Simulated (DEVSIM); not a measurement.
Device: TiN/SiO2/p-Ge capacitor, at 400 K.

```tsv
layer (left to right)	material	thickness (nm)	Na (cm⁻³)
1	SiO2	11.0	-
2	Ge	360	2.7e18
```

Metal gate on the left, work function 4.7 eV. Fixed charge at the semiconductor interface -1.2e10 cm⁻² (in units of +e); interface traps 1.1e10 cm⁻² eV⁻¹, uniform in energy, neutral level at 0.3 of the gap above the valence band.

This is a model device: material constants are rounded textbook-type values typed into the input, and sizes, dopings and lifetimes were drawn at random. Values at 300 K; Nc and Nv go as T^1.5, mobilities as T to minus their exponent, the gap by Varshni's rule with the affinity fixed.

```csv
parameter,SiO2,Ge
gap (eV),9,0.664
affinity (eV),0.9,4
permittivity,3.9,16
Nc (cm⁻³),-,1.04e19
Nv (cm⁻³),-,6e18
Varshni α (eV/K),-,0.000477
Varshni β (K),-,235
```

Model (solved in DEVSIM): 1D Poisson equation in equilibrium, Boltzmann statistics, complete ionisation; no quantum confinement or tunnelling. Metal contacts follow the ideal Schottky-Mott rule: no Fermi-level pinning, no interface dipoles.

Base results: minimum of the low-frequency capacitance (μF/cm²) 0.236; capacitance of the dielectric stack (μF/cm²) 0.314; flat-band voltage (V) 0.12.

Question: What follows from this one change: substrate doping 2.7e+18 → 5.4e+17 cm^-3?

Answer: minimum of the low-frequency capacitance 0.236 → 0.194 μF/cm²; capacitance of the dielectric stack little changed (0.314 μF/cm²); flat-band voltage 0.12 → 0.18 V.

Question: What follows from this one change: temperature 400 → 500 K?

Answer: minimum of the low-frequency capacitance 0.236 → 0.246 μF/cm²; capacitance of the dielectric stack little changed (0.314 μF/cm²); flat-band voltage 0.12 → 0.19 V.

Question: What follows from this one change: gate work function 4.7 → 4.85 eV?

Answer: minimum of the low-frequency capacitance little changed (0.236 μF/cm²); capacitance of the dielectric stack little changed (0.314 μF/cm²); flat-band voltage 0.12 → 0.27 V.

Question: What follows from this one change: fixed charge -1.2e+10 → -1.047e+12 cm^-2?

Answer: minimum of the low-frequency capacitance little changed (0.236 μF/cm²); capacitance of the dielectric stack little changed (0.314 μF/cm²); flat-band voltage 0.12 → 0.65 V.

Question: What follows from this one change: interface trap density 1.1e+10 → 3e+11 cm^-2 eV^-1?

Answer: minimum of the low-frequency capacitance little changed (0.238 μF/cm²); capacitance of the dielectric stack little changed (0.314 μF/cm²); flat-band voltage 0.12 → 0.10 V.

Question: What follows from this one change: SiO2 thickness 0.011 → 0.0044 μm?

Answer: minimum of the low-frequency capacitance 0.236 → 0.429 μF/cm²; capacitance of the dielectric stack 0.314 → 0.785 μF/cm²; flat-band voltage little changed (0.12 V).
